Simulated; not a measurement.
bcc Ca (high-temperature phase) was calculated with RPBE (PAW).

Run with plane-wave cutoff 520 eV, scalar-relativistic PAW data made under PBE.

Computed at the level's own relaxed cell.

Question: Estimate the volume per atom and lattice constant a that the calculation returns.

Answer: 
- volume per atom: 44.52 Å³/atom
- lattice constant a: 4.465 Å

Note: symmetry holds this phase in the static calculation, where it need not be a minimum; the volume lies 6 % above that of the published cell.

The computed numbers hold no vibrational or temperature effects.

Cost on a shared machine: about 50 core-seconds (a rough figure).

The program is a code for electronic structure.
